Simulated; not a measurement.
# Response to strain in NaCl

Consider NaCl in the rock salt structure (space group Fm-3m, No. 225; a = 5.696 Å).

Strains are applied to the cell and any free atomic positions relax.

All numbers come from PBE, PAW, 420 eV (spin-orbit coupling left out).

```tsv
isotropic strain (%)	band gap (eV)
-2	5.23
-1.5	5.17
-1	5.11
-0.5	5.05
0	5.00
0.5	4.94
1.5	?
2	4.78
2.5	4.74
```

Fit E_g = E₀ + Dε (ε in %) to the rows shown and predict the withheld row.

Least squares on the printed values gives E₀ = 5.00 eV, D = -109 meV per % of strain (largest residual 0.01 eV); this predicts 4.84 eV, and the run gives 4.84 eV, in agreement.

Gaps are Kohn–Sham eigenvalue differences; semilocal functionals usually give less than the measured gap. Whether these cells are dynamically stable was not tested.
